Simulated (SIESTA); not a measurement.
## Input and output of a self-consistent single point for SiSe2 (Ibam, 6 atoms in the cell) (SIESTA)

Method: GGA PBE, numerical atomic orbitals TZP, PseudoDojo PBE standard norm-conserving potentials (rewritten from UPF to PSML) run with SIESTA 5.4.2.

This input was run:

```
# files in the folder: Si.psml Se.psml (PseudoDojo PBE standard)
SystemName  SiSe2
SystemLabel sise2

NumberOfAtoms                6
NumberOfSpecies              2
%block ChemicalSpeciesLabel
  1 14 Si
  2 34 Se
%endblock ChemicalSpeciesLabel
LatticeConstant              6.552056 Ang
%block LatticeVectors
    -0.514657537    0.728251560    0.452523147
     0.514657537   -0.728251560    0.452523147
     0.514657537    0.728251560   -0.452523147
%endblock LatticeVectors
AtomicCoordinatesFormat      ScaledCartesian
%block AtomicCoordinatesAndAtomicSpecies
    -0.000000000    0.000000000    0.678784720  1
     0.000000000    0.000000000    0.226261573  1
     0.194818464   -0.184043734    0.452523147  2
     0.319839073    0.912295294    0.000000000  2
     0.194818464    0.184043734   -0.000000000  2
     0.319839073    0.544207825    0.452523147  2
%endblock AtomicCoordinatesAndAtomicSpecies

XC.functional                GGA
XC.authors                   PBE
PAO.BasisSize                TZP
PAO.EnergyShift              0.005 Ry
MeshCutoff                   350 Ry
%block kgrid.MonkhorstPack
    3   0   0  0.0
    0   3   0  0.0
    0   0   3  0.0
%endblock kgrid.MonkhorstPack
OccupationFunction           FD
ElectronicTemperature        10 K

MaxSCFIterations             150
SCF.Mixer.Method             Broyden
SCF.Mixer.Weight             0.2
SCF.Mixer.History            8
SCF.DM.Tolerance             1.0E-04
Diag.ParallelOverK           true
WriteForces                  true
Charge.Mulliken              end
```

Log, with long lists cut:

```
reinit: Reading from file input.fdf

reinit: System Name: SiSe2
reinit: System Label: sise2

coor:   Atomic-coordinates input format  =     Cartesian coordinates
coor:                                          (in units of alat)

siesta: Atomic coordinates (Bohr) and species
siesta:     -0.00000   0.00000   8.40444  1        1
siesta:      0.00000   0.00000   2.80148  1        2
siesta:      2.41216  -2.27875   5.60296  2        3
siesta:      3.96012  11.29567   0.00000  2        4
siesta:      2.41216   2.27875  -0.00000  2        5
siesta:      3.96012   6.73816   5.60296  2        6

siesta: System type = bulk

initatomlists: Number of atoms, orbitals, and projectors:      6   122   108

siesta: ******************** Simulation parameters ****************************
redata: Spin configuration                          = none
redata: Time-Reversal Symmetry                      = T
redata: Number of Atomic Species                    =        2
redata: Mesh Cutoff                                 =   350.0000 Ry
redata: Net charge of the system                    =     0.0000 |e|
redata: Min. number of SCF Iter                     =        0
redata: Max. number of SCF Iter                     =      150
redata: SCF convergence failure will abort job
redata: SCF mix quantity                            = Hamiltonian
redata: Mix DM or H after convergence               =   F
redata: Recompute H after scf cycle                 =   F
redata: Mix DM in first SCF step                    =   T
redata: No kicks to SCF
redata: DM Mixing Weight for Kicks                  =     0.5000
redata: Require Harris convergence for SCF          =   F
redata: Harris energy tolerance for SCF             =     0.000100 eV
redata: Require DM convergence for SCF              =   T
redata: DM tolerance for SCF                        =     0.000100
redata: Require EDM convergence for SCF             =   F
   [... lines left out ...]
diag: Parallel distribution                         =     1 x     1
diag: Used triangular part                          = Lower
diag: Absolute tolerance                            =  0.100E-15
diag: Orthogonalization factor                      =  0.100E-05
diag: Memory factor                                 =  1.0000

superc: Internal auxiliary supercell:     5 x     5 x     5  =     125
superc: Number of atoms, orbitals, and projectors:    750  15250  13500

                        Single-point calculation

superc: Internal auxiliary supercell:     5 x     5 x     5  =     125
superc: Number of atoms, orbitals, and projectors:    750  15250  13500

outcell: Unit cell vectors (Ang):
       -3.372065    4.771545    2.964957
        3.372065   -4.771545    2.964957
        3.372065    4.771545   -2.964957

outcell: Cell vector modules (Ang)   :    6.552056    6.552056    6.552056
outcell: Cell angles (23,13,12) (deg):    118.0509     86.5200    126.1886
outcell: Cell volume (Ang**3)        :    190.8242
new_DM -- step:     1
Initializing Density Matrix...

Attempting to read DM from file... Failed...
DM filled with atomic data:

InitMesh: MESH = 72 x 64 x 80 = 368640
InitMesh: Mesh cutoff (required, used) =   350.000   411.244 Ry

stepf: Fermi-Dirac step function
        iscf     Eharris(eV)        E_KS(eV)     FreeEng(eV)     dDmax    Ef(eV) dHmax(eV)
   scf:    1   -13419.976445   -13424.401679   -13424.401679  1.336785 -3.021468  1.906297
   scf:    2   -13425.059577   -13424.782562   -13424.782562  0.050589 -3.079634  0.813610
   scf:    3   -13424.896348   -13424.867260   -13424.867260  0.039890 -3.213450  0.406362
   scf:    4   -13424.876958   -13424.872976   -13424.872976  0.015550 -3.447426  0.029763
   scf:    5   -13424.872813   -13424.873157   -13424.873157  0.003275 -3.457239  0.041288
   scf:    6   -13424.873483   -13424.873390   -13424.873390  0.002410 -3.478539  0.002516
   scf:    7   -13424.873391   -13424.873390   -13424.873390  0.000083 -3.478933  0.002154
   scf:    8   -13424.873391   -13424.873391   -13424.873391  0.000055 -3.479257  0.001491
   scf:    9   -13424.873391   -13424.873391   -13424.873391  0.000041 -3.479500  0.000983
SCF Convergence by DM+H criterion
max |DM_out - DM_in|         :     0.0000409729
max |H_out - H_in|      (eV) :     0.0009829118
SCF cycle converged after 9 iterations

Using DM_out to compute the final energy and forces

siesta: E_KS(eV) =           -13424.8734

siesta: E_KS - E_eggbox =    -13424.8734

siesta: Atomic forces (eV/Ang):
     1   -0.000271    0.000294   -0.000768
     2    0.000271   -0.000294    0.000768
     3    0.509175   -0.405401    0.000063
     4   -0.509175    0.405401   -0.000063
     5    0.510579    0.405921   -0.000027
     6   -0.510579   -0.405921    0.000027
   Tot    0.000000    0.000000    0.000000
   Max    0.510579
   Res    0.307151    sqrt( Sum f_i^2 / 3N )
   Max    0.510579    constrained

Stress tensor Voigt[x,y,z,yz,xz,xy] (kbar):      -13.85      -15.92      -25.51        0.31       -0.07        0.56
(Free)E + p*V (eV/cell)   -13422.6784
Target enthalpy (eV/cell)   -13424.8734

siesta: Program's energy decomposition (eV):
siesta: Ebs     =     -2436.917378
siesta: Eions   =     14265.974392
siesta: Ena     =       666.281823
siesta: Ekin    =      8632.203220
siesta: Enl     =     -5752.522377
siesta: Eso     =         0.000000
siesta: Edftu   =         0.000000
siesta: DEna    =        15.508176
siesta: DUscf   =         0.754183
siesta: DUext   =         0.000000
siesta: Ex      =     -2575.724864
siesta: Ec      =      -145.399161
siesta: Exc     =     -2721.124025
siesta: Eharris =    -13424.873391
siesta: Etot    =    -13424.873391
siesta: FreeEng =    -13424.873391

siesta: Atomic forces (eV/Ang):
siesta:      1   -0.000271    0.000294   -0.000768
siesta:      2    0.000271   -0.000294    0.000768
siesta:      3    0.509175   -0.405401    0.000063
siesta:      4   -0.509175    0.405401   -0.000063
siesta:      5    0.510579    0.405921   -0.000027
siesta:      6   -0.510579   -0.405921    0.000027
siesta: ----------------------------------------
siesta:    Tot    0.000000    0.000000    0.000000

siesta: Stress tensor (static) (eV/Ang**3):
siesta:    -0.008646    0.000349   -0.000043
siesta:     0.000349   -0.009938    0.000195
siesta:    -0.000043    0.000195   -0.015924

   [... lines left out ...]
siesta: Cell volume =        190.824157 Ang**3
siesta:          18.42943671         15.30365094  kBar
   [... lines left out ...]

Species: Se
Atom  Qatom  Qorb
               4s      4s      4s      4py     4pz     4px     4py     4pz
               4px     4py     4pz     4px     3dxy    3dyz    3dz2    3dxz
               3dx2-y2 4dxy    4dyz    4dz2    4dxz    4dx2-y2
   3 15.673   1.305  -0.124   0.554   1.053   0.523   1.097   0.045   0.393
              0.047   0.331   0.103   0.264   2.000   2.000   2.001   1.999

              2.001   0.010   0.018   0.025   0.008   0.019
   4 15.673   1.305  -0.124   0.554   1.053   0.523   1.097   0.045   0.393
              0.047   0.331   0.103   0.264   2.000   2.000   2.001   1.999

              2.001   0.010   0.018   0.025   0.008   0.019
   5 15.673   1.305  -0.124   0.554   1.053   0.523   1.097   0.045   0.393
              0.047   0.331   0.103   0.264   2.000   2.000   2.001   1.999

              2.001   0.010   0.018   0.025   0.008   0.019
   6 15.673   1.305  -0.124   0.554   1.053   0.523   1.097   0.045   0.393
              0.047   0.331   0.103   0.264   2.000   2.000   2.001   1.999

              2.001   0.010   0.018   0.025   0.008   0.019

mulliken: Qtot =       72.000

Mulliken Atomic Populations:
Atom #   charge [q] valence [e]  Species
     1    -0.654152    4.654152  Si
     2    -0.654152    4.654152  Si
     3     0.327071   15.672929  Se
     4     0.327071   15.672929  Se
     5     0.327081   15.672919  Se
     6     0.327081   15.672919  Se
 Total    -0.000000
```

The run converged in 9 iterations. The Mulliken charges make Si negative and Se positive, against their electronegativities. This is an artefact of how the analysis shares out overlapping orbitals in this basis, not the true direction of charge transfer.

The starting cell comes from a database of computed structures (which also holds hypothetical and non-ambient phases and stackings), without a prior relaxation at this level. Its lattice was rescaled by a random factor within 2.5 % of one. Values carry the incompleteness of an atom-centred basis.

Cost on one core of a shared machine: roughly 60 s.
